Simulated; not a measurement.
The parent structure is LaFeAsO (space group P4/nmm, No. 129; a = 3.966 Å, c = 8.476 Å; non-magnetic).

Computed with DFT with PBEsol, PAW potentials and a 420 eV plane-wave cutoff, spin-orbit coupling left out.

One change was made to it. Results:

| quantity | base | after |
|---|---|---|
| density | 7.11 g/cm³ | 7.72 g/cm³ |
| band gap | zero | zero |
| c/a ratio | 2.137 | 2.066 |

Name the change that was made.
(A) pressure 3 GPa
(B) pressure 10 GPa
(C) pressure −1 GPa

B, pressure 10 GPa. For comparison, the density in the other runs: pressure −1 GPa gives 7.04 g/cm³; pressure 3 GPa gives 7.32 g/cm³.

Load acts through the strain it causes; cell and atoms are relaxed under it. No phonon test of stability was made. No other phases were tried under pressure. Starting moments died away, wholly or in part, for the base; another magnetic solution may exist. No Hubbard U is applied and the magnetic state is the run's own (LaFeAsO not spin-polarised; LaFeAsO non-magnetic); small cells can't hold the antiferromagnetic order that many such compounds have, so gaps and moments can be off. The base started in P2_1/c and relaxed to P4/nmm at this level. The final runs are not spin-polarised.
